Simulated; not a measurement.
**(CdS)7/(HgS)7 zinc blende (110) superlattice on CdS (CdS and HgS held in this type, which need not be the stable form)**

A (110) superlattice of 7 layers of CdS and 7 of HgS (both in the zinc blende type), in-plane lattice that of CdS; the cell holds Cd7S14Hg7 (CdS and HgS held in this type, which need not be the stable form). Offsets are the edge of HgS less that of CdS.

Values marked by level come from PBE (plane waves to 420 eV, PAW); HSE06 (plane waves to 420 eV, PAW); HSE06 with spin-orbit coupling (plane waves to 420 eV, PAW). Geometries and values that name no level are of the first. Values not marked SOC have no spin–orbit coupling. Its k-point mesh 7×5×1, Fermi–Dirac width 0.01 eV. HSE06 ran on meshes of its own (4×3×1, 5×4×5, 4×3×4); its edges and gaps are taken over the mesh and over extra points off it, mostly where PBE has its edges.

* **period**: 29.65 Å
* **in-plane lattice vector**: 4.190 Å
* **strain of bulk HgS held on this lattice, in plane and along the normal**: -1.10 %, then +1.07 %
* **PBE gap of the superlattice over the mesh and listed points off it**: under 0.05 eV
* **HSE06 gap of the superlattice over the mesh and listed points off it**: 0.78 eV
* **HSE06+SOC gap of the superlattice over the mesh and listed points off it**: 0.76 eV
* **valence offset with the HSE06 line-up**: +0.67 eV
* **conduction offset with the HSE06 line-up**: -1.07 eV
* **valence offset (HSE06+SOC)**: +0.69 eV
* **conduction offset (HSE06+SOC)**: -1.04 eV
* **alignment (HSE06+SOC)**: type I (straddling)

```yaml
crystal:
  lattice:
    - [4.19022, 0.00000, 0.00000]
    - [0.00000, 5.92528, 0.00000]
    - [0.00000, 0.00000, 29.65500]
  atoms:
    - { symbol: Cd, position: [0.00000, 0.99819, 0.00002] }
    - { symbol: S, position: [0.50000, 0.24701, 0.00040] }
    - { symbol: Cd, position: [0.50000, 0.49824, 0.07088] }
    - { symbol: S, position: [0.00000, 0.74798, 0.07070] }
    - { symbol: Cd, position: [0.00000, 0.99760, 0.14149] }
    - { symbol: S, position: [0.50000, 0.24767, 0.14149] }
    - { symbol: Cd, position: [0.50000, 0.49759, 0.21216] }
    - { symbol: S, position: [0.00000, 0.74768, 0.21216] }
    - { symbol: Cd, position: [0.00000, 0.99760, 0.28283] }
    - { symbol: S, position: [0.50000, 0.24767, 0.28283] }
    - { symbol: Cd, position: [0.50000, 0.49824, 0.35344] }
    - { symbol: S, position: [0.00000, 0.74798, 0.35362] }
    - { symbol: Cd, position: [0.00000, 0.99819, 0.42430] }
    - { symbol: S, position: [0.50000, 0.24701, 0.42392] }
    - { symbol: Hg, position: [0.50000, 0.49796, 0.49525] }
    - { symbol: S, position: [0.00000, 0.75388, 0.49571] }
    - { symbol: Hg, position: [0.00000, 0.99983, 0.56774] }
    - { symbol: S, position: [0.50000, 0.25497, 0.56784] }
    - { symbol: Hg, position: [0.50000, 0.50048, 0.63988] }
    - { symbol: S, position: [0.00000, 0.75545, 0.64001] }
    - { symbol: Hg, position: [0.00000, 0.00050, 0.71216] }
    - { symbol: S, position: [0.50000, 0.25567, 0.71216] }
    - { symbol: Hg, position: [0.50000, 0.50048, 0.78445] }
    - { symbol: S, position: [0.00000, 0.75545, 0.78431] }
    - { symbol: Hg, position: [0.00000, 0.99983, 0.85658] }
    - { symbol: S, position: [0.50000, 0.25497, 0.85648] }
    - { symbol: Hg, position: [0.50000, 0.49796, 0.92908] }
    - { symbol: S, position: [0.00000, 0.75388, 0.92861] }
```
